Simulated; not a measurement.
Worked example: self-consistent single point of the (111) slab of GaAs (cut from a parent of space group no. 216; 16 atoms in the cell).

Method of the run: PBE, PAW files (plane waves).

```yaml
crystal:
  lattice:
    - [8.22387, 0.00000, 0.00000]
    - [4.11194, 7.12208, 0.00000]
    - [0.00000, 0.00000, 21.80980]
  atoms:
    - { symbol: Ga, position: [0.58864, 0.58864, 0.48097] }
    - { symbol: Ga, position: [0.08864, 0.08864, 0.48097] }
    - { symbol: Ga, position: [0.58864, 0.08864, 0.48097] }
    - { symbol: Ga, position: [0.08864, 0.58864, 0.48097] }
    - { symbol: Ga, position: [0.25531, 0.25531, 0.63319] }
    - { symbol: Ga, position: [0.75531, 0.75531, 0.63319] }
    - { symbol: Ga, position: [0.25531, 0.75531, 0.63319] }
    - { symbol: Ga, position: [0.75531, 0.25531, 0.63319] }
    - { symbol: As, position: [0.08864, 0.58864, 0.36681] }
    - { symbol: As, position: [0.58864, 0.08864, 0.36681] }
    - { symbol: As, position: [0.08864, 0.08864, 0.36681] }
    - { symbol: As, position: [0.58864, 0.58864, 0.36681] }
    - { symbol: As, position: [0.75531, 0.25531, 0.51903] }
    - { symbol: As, position: [0.25531, 0.75531, 0.51903] }
    - { symbol: As, position: [0.75531, 0.75531, 0.51903] }
    - { symbol: As, position: [0.25531, 0.25531, 0.51903] }
```

Reference input (self-consistent single point, DFT, PBE, plane waves, PAW files): basis.ecutwfc = 420 eV; kpoints.mp_grid.grid = 3 3 1; hamiltonian.xc = pbe; hamiltonian.pseudopotentials = {kind: paw} (the program's default PAW files); scf.occupations.method = fermi_dirac; scf.occupations.width = 0.1 eV; efield.axis = 3; efield.dipole_correction = true. This run's input differs from it in these lines:

```diff
@@ -37,4 +37,4 @@
   occupations:
-    method: fermi_dirac
-    width: 0.1
+    method: methfessel_paxton
+    width: 0.2
 output:
```

Output, abridged:

```
SCF iter   1: F=—  HF=-69106.779039 eV  |F-HF|=—  |Δ(HF+E_count)|=         —  Δρ=1.78e-2  dr2=1.16e1  ethr=3.10e-3  p=0.000 e·Å  D=1.68e-7 V/Å  ΔV_dip=-0.00 eV  dr2_dipole=1.73e0  V_vac-E_F(+/−)=5.43/5.43 eV  ⟨swp⟩=6.7  Hψ=1521  notcnv=0
all-band conjugate gradients solve this SCF's bands
efield: sawtooth ramp at fractional position 0.9500 (placed from the atoms, in the widest stretch of the axis that holds none …
   [... lines left out ...]
SCF iter  11: F=—  HF=-69104.442213 eV  |F-HF|=—  |Δ(HF+E_count)|=   3.36e-7  S|Δr|=    0.00e0  Δρ=2.07e-6  dr2=2.72e-7  ethr=1.26e-9  p=0.249 e·Å  D=3.53e-2 V/Å  ΔV_dip=-0.77 eV  dr2_dipole=8.98e-8  V_vac-E_F(+/−)=4.56/5.33 eV  ⟨swp⟩=2.0  Hψ=593  [...]
SCF iter  12: F=-69104.442214 eV  HF=-69104.442214 eV  |F-HF|=2.66e-8  |Δ(HF+E_count)|=   9.78e-8  S|Δr|=    0.00e0  Δρ=6.16e-7  dr2=5.21e-9  ethr=4.46e-11  p=0.249 e·Å  D=3.53e-2 V/Å  ΔV_dip=-0.77 eV  dr2_dipole=4.70e-11  V_vac-E_F(+/−)=4.56/5.33 [...]
SCF 1 converged in 12 iterations: F = -69104.442214 eV  dr2 = 5.21e-9
Stability not checked (fill_not_monotonic)
Free energy (F): -69104.442214 eV
Internal energy: -69104.415461 eV  (E = F + TS)
E sigma→0 (E₀):  -69104.435525 eV
Entropy (-TS):   -0.026753 eV (-1.672 meV/atom)
Fermi energy:    -1.203546 eV
Dipole field:    D = 0.035271 V/Å  (p = 0.248993 e·Å, saw-weighted, corrected)
Work function:   Φ+ = 4.5628 eV   Φ− = 5.3321 eV
Levels:          The Fermi level and band energies are counted from a zero that moves with the ramp; work functions are not
--- Forces (eV/Å), atoms counted from 1 ---
   [... lines left out ...]
  atom  10  As    -0.00000000     0.00000000     0.30658695
  atom  11  As     0.00000000     0.00000000     0.30658695
  atom  12  As    -0.00000000     0.00000000     0.30658695
  atom  13  As     0.00000000    -0.00000000    -0.04443564
  atom  14  As    -0.00000000    -0.00000000    -0.04443564
  atom  15  As    -0.00000000    -0.00000000    -0.04443564
  atom  16  As     0.00000000    -0.00000000    -0.04443564
```

The run converged in 12 iterations. Against the reference run the free energy rises by 10.5 meV/atom and the largest force goes from 0.521 to 0.511 eV/Å.

The starting cell comes from a database of computed structures (which also holds hypothetical and non-ambient phases and stackings), without a prior relaxation at this level. The slab is cut from that crystal, and its faces are unrelaxed. The cut leaves each outermost Ga and As atom with one bond and three dangling ones, unlike the usual (111) faces with one dangling bond per surface atom, so the work functions and forces are those of this hypothetical termination. Its lattice was rescaled in the plane by a random factor within 2.5 % of one. Spin polarisation is off, though cut faces can carry moments; the slab shows no gap.

Cost on one core of a shared machine: roughly 50 s.

Keys are those of the program.
